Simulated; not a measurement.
Reference: monolayer SnO, PBE, rigid bands (plane waves, PAW, scalar-relativistic); axes and stresses refer to this cell.

```
CELL_PARAMETERS angstrom
      3.84875     0.00000     0.00000
      0.00000     3.84875     0.00000
      0.00000     0.00000    18.22537
ATOMIC_POSITIONS crystal
  Sn 0.50000 0.00000 0.56448
  Sn 0.00000 0.50000 0.43552
  O  0.00000 0.00000 0.50000
  O  0.50000 0.50000 0.50000
```

* **hole conductivity mass**: 6.9 mₑ
* **band gap**: 3.03 eV
* **electron conductivity mass**: 0.93 mₑ

Q: Change: functional r2SCAN, with cell and atoms relaxed anew in it (the reference is relaxed with PBE). What happens to hole conductivity mass, band gap, electron conductivity mass?

A: hole conductivity mass falls to 5.2 mₑ; band gap goes up to 3.44 eV; electron conductivity mass increases to 1.06 mₑ.

Masses are for dilute carriers at 300 K, harmonic means over directions unless an axis is named. Spin-orbit coupling is left out unless a row names it.
